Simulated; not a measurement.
A self-consistent single point of a (001) slab of FePt (cut from a parent of space group no. 123; 4 atoms in the cell) with the unnamed code

Method: LDA (PW92), PAW files made with PBE (plane waves; the unnamed code).

Input as run:

Unnamed-code input:
```yaml
# FePt
crystal:
  lattice:
    - [2.728000, 0.000000, 0.000000]
    - [0.000000, 2.728000, 0.000000]
    - [0.000000, 0.000000, 17.606000]
  atoms:
    - { symbol: Fe, position: [-0.040806, -0.004253, 0.449561], spin: 4.0 }
    - { symbol: Fe, position: [-0.014698, -0.039272, 0.656634], spin: 4.0 }
    - { symbol: Pt, position: [0.506093, 0.523838, 0.342343] }
    - { symbol: Pt, position: [0.549411, 0.519687, 0.551469] }
basis:
  ecutwfc: 420.0
kpoints:
  mp_grid: { grid: [7, 7, 1] }
hamiltonian:
  xc: lda
  pseudopotentials: { paw: { folder: ./paw }, kind: paw }
magnetization:
  spin_polarized: true
scf:
  occupations: { method: methfessel_paxton, width: 0.272 }
output:
  forces: true
  eigenvalues: true
  stress: true
```

Output (repeated stretches shortened):

```
WARN dft: RAYON_NUM_THREADS=1 ignored (pool sized by the plan → 1); use --threads N
Pseudopotentials: kind: paw
Pseudopotential: Fe, paw, valence charge 16
Pseudopotential: Pt, paw, valence charge 18
Crystal: 4 atoms, lattice volume = 131.024 Å³
Basis set: ecut = 420 eV, 2623 PW (Γ)
Bands: 46, of which v1, the nominal top of the filled ones, is band 34 counted from 1 (33 counted from 0)
Symmetry: 1 space group operations
Space group: P1 (ITA 1), of the structure as read, at distance tolerance 5.1e-5 Å
Magnetic group: BNS 1.1 (UNI 1), of the structure as read, at distance tolerance 5.1e-5 Å
k-points: 25 of 49 (time reversal used)
PAW frozen core: Fe, regenerated for the run's functional, and the local potential with it
PAW frozen core: Pt, regenerated for the run's functional, and the local potential with it
Initial density: superposition of atomic densities (neutral atoms: chi_scale 0, normalization atom)
Starting moments: Σ|m| = 8 μB on 2 of 4 sites
Initial wavefunctions: pseudopotential atomic-orbital guess
Eigensolver: davidson
Functional: x = slater, c = lda
SCF iter   1: F=—  HF=-33330.598964 eV  |F-HF|=—  |Δ(HF+E_count)|=         —  Δρ=5.63e-2 (↑4.24e-2 ↓5.63e-2)  dr2=1.10e1  dr2_m=1.68e0  M=6.343 μB ∫|m|=6.427 μB  β_m=0.30  ethr=3.10e-3  ⟨swp⟩=9.2  Hψ=10731  notcnv=0
Mixer restart at iter 1: flushing history
all-band conjugate gradients solve this SCF's bands
preconditioner: auto → LDOS
spin=Collinear: LDOS preconditioning applied to the charge; magnetization (m = ρ↑ − ρ↓) channel mixes plain (no charge-response kernel on spin).
SCF iter   2: F=—  HF=-33329.472267 eV  |F-HF|=—  |Δ(HF+E_count)|=    1.13e0  Δρ=2.99e-2 (↑1.54e-2 ↓2.99e-2)  dr2=1.60e0  dr2_m=4.26e-1  M=6.754 μB ∫|m|=6.848 μB  β_m=0.39  ethr=3.10e-3  ⟨swp⟩=2.0  Hψ=4005  notcnv=0  defer=166
SCF iter   3: F=—  HF=-33329.929573 eV  |F-HF|=—  |Δ(HF+E_count)|=   4.57e-1  Δρ=1.11e-2 (↑1.11e-2 ↓8.98e-3)  dr2=7.12e-2  dr2_m=9.23e-2  M=6.866 μB ∫|m|=6.987 μB  β_m=0.43  ethr=2.35e-3  ⟨swp⟩=2.2  Hψ=3723  notcnv=0  defer=164
   [... lines left out ...]
iter 34 met the thresholds in force, and the SCF goes on: an eigenvalue changes by 2.00 meV, over its tolerance of 1.00 meV (output.eigenvalues, Limitations)
SCF iter  34: F=-33330.063353 eV  HF=-33330.063353 eV  |F-HF|=3.27e-10  |Δ(HF+E_count)|=  2.18e-11  S|Δr|=    0.00e0  Δρ=1.30e-7 (↑9.47e-8 ↓1.30e-7)  dr2=3.42e-10  dr2_m=5.65e-12  M=6.823 μB ∫|m|=6.981 μB  β_m=1.00  ethr=1.00e-12  ⟨swp⟩=1.0  Hψ=4857 [...]
iter 35 met the thresholds in force, and the SCF goes on: an eigenvalue changes by 1.68 meV, over its tolerance of 1.00 meV (output.eigenvalues, Limitations)
SCF iter  35: F=-33330.063353 eV  HF=-33330.063353 eV  |F-HF|=1.16e-10  |Δ(HF+E_count)|=  7.28e-12  S|Δr|=    0.00e0  Δρ=1.97e-7 (↑6.82e-8 ↓1.97e-7)  dr2=1.72e-10  dr2_m=5.69e-12  M=6.823 μB ∫|m|=6.981 μB  β_m=1.00  ethr=1.00e-12  ⟨swp⟩=1.1  Hψ=4697 [...]
SCF iter  36: F=-33330.063353 eV  HF=-33330.063353 eV  |F-HF|=8.73e-11  |Δ(HF+E_count)|=    0.00e0  S|Δr|=    0.00e0  Δρ=6.27e-8 (↑2.45e-8 ↓6.27e-8)  dr2=4.54e-11  dr2_m=8.57e-13  M=6.823 μB ∫|m|=6.981 μB  ethr=1.00e-12  ⟨swp⟩=1.1  Hψ=4765  notcnv=0
SCF 1 converged in 36 iterations: F = -33330.063353 eV  dr2 = 4.54e-11
Stability not checked (fill_not_monotonic)
SCF converged after 36 iterations
an eigenvalue changed by more than its tolerance at an iteration that met the thresholds in force, so the SCF went on 8 times, its first undamped step at …
Magnetization: 6.8228 μB (37.4114 up, 30.5886 down)
Absolute magnetization: 6.9822 μB (∫|ρ↑−ρ↓|, with the PAW one-centre terms)
Spin contamination: 0.1535 ħ² per cell (⟨S²⟩ above its minimum at these occupations)
Per-site moments (μB) at R_I (Å): [(2.924467754800904, 1.023415703619219), (2.963810879667786, 1.034524964517857), (0.3263212155317153, 1.0715869611186732), (0.4292153304764009, 1.023415703619219)]
Free energy (F): -33330.063353 eV
Harris-Foulkes:  -33330.063353 eV  (|F-HF|=8.73e-11)
Internal energy: -33330.068233 eV  (E = F + TS)
E sigma→0 (E₀):  -33330.064573 eV
Entropy (-TS):   0.004880 eV (1.220 meV/atom)
Fermi energy:    5.520617 eV
--- Per-component energies (eV) ---
  E_band       = -1734.684572
  E_kinetic    = 1845.892810
  E_local      = -64897.669524  (includes V_loc(G=0)·N_el)
  E_nonlocal   = 1017.333609
  E_hartree    = 31211.274974
  E_xc         = -676.208929
  E_vxc        = -818.565449  (∫ρ·V_xc dr)
  E_paw        = -21060.293474  (= ΣΔE_a)
  E_vpaw       = -1304.226977  (= ΣTr[D̂ρ^β])
  E_aug_tail   = 0.000376  (compensation charges beyond the density's cutoff)
  E_ewald      = 19227.871035
  E_core_change = 1.730889  (= ΣΔE_core)
  E_smearing   = 0.004880  (= −TS)
  E_closure    = 0.000000  (closes the sum)
  Σ components = -33330.063353   (vs F -33330.063353, Δ=0.00e0)
--- Forces (eV/Å), atoms counted from 1 ---
  atom   1  Fe     0.78267572     0.25108199    -1.26920127
  atom   2  Fe     0.33462263     0.35982696    -0.51483523
  atom   3  Pt    -0.17402224    -0.11241695     1.03768743
  atom   4  Pt    -0.94327524    -0.49849054     0.74634610
   [... lines left out ...]
--- Stress (GPa, compression-positive) ---
       -8.272535       0.404589      -0.176054
        0.404589      -8.103733       0.769990
       -0.176054       0.769990      -3.056510
  P = ⅓ Tr σ = -6.4776 GPa (-64.776 kbar)
  The stress holds the Pulay correction. Without it, at fixed plane waves, as pw.x and ABINIT print it: P = -6.5101 GPa
--- Band table (eV; the first three rows and the last of 50) ---
  k-point 0 ↑: bands = ["-93.4539", "-92.6529", "-82.5210", "-82.3502", "-49.0620", "-49.0128", "-48.8556", "-48.8352", "-48.6240", "-48.6167", "-47.4975", "-47.3826", "-47.3678", "-46.6348", "-46.6104", "-46.5702", "-3.6622", "-1.9333", "-0.6646", [...]
  k-point 1 ↑: bands = ["-93.4512", "-92.6503", "-82.5193", "-82.3485", "-49.0594", "-49.0114", "-48.8562", "-48.8526", "-48.6401", "-48.6178", "-47.4931", "-47.4353", "-47.3658", "-46.6724", "-46.6229", "-46.5671", "-3.1568", "-1.4891", "-0.3703", [...]
  k-point 2 ↑: bands = ["-93.4452", "-92.6443", "-82.5155", "-82.3447", "-49.0547", "-49.0078", "-48.8995", "-48.8493", "-48.6819", "-48.6144", "-47.5600", "-47.4797", "-47.3568", "-46.7957", "-46.6141", "-46.5566", "-1.9834", "-0.8041", "0.1294", [...]
  k-point 24 ↓: bands = ["-93.1817", "-92.4565", "-79.2362", "-79.0719", "-47.3694", "-47.2022", "-47.1196", "-46.6969", "-46.4495", "-46.3359", "-45.7925", "-45.7774", "-45.6988", "-45.6908", "-45.5994", "-45.5118", "-0.1579", "0.0213", "0.9383", [...]
```

The run converged in 36 iterations.

The starting cell comes from a database of computed structures (which also holds hypothetical and non-ambient phases and stackings), without a prior relaxation at this level. The slab is cut from that crystal, and its faces are unrelaxed. Its atoms were displaced at random. Spin-orbit coupling is off. The magnetic order is the one reached from the typed start; others were not searched systematically. The two faces of this cut differ, and no dipole correction was used. Forces in this geometry exceed 1 eV/Å.

These are the values that this program gave, and no reference: magnetic slabs can end in a higher state. Here, in the lines left out, the SCF had nearly settled at -33330.141 eV before it moved up to the final -33330.063 eV, so the printed energy, moments and forces may belong to a higher state.

Cost on one core of a shared machine: roughly 50 s.
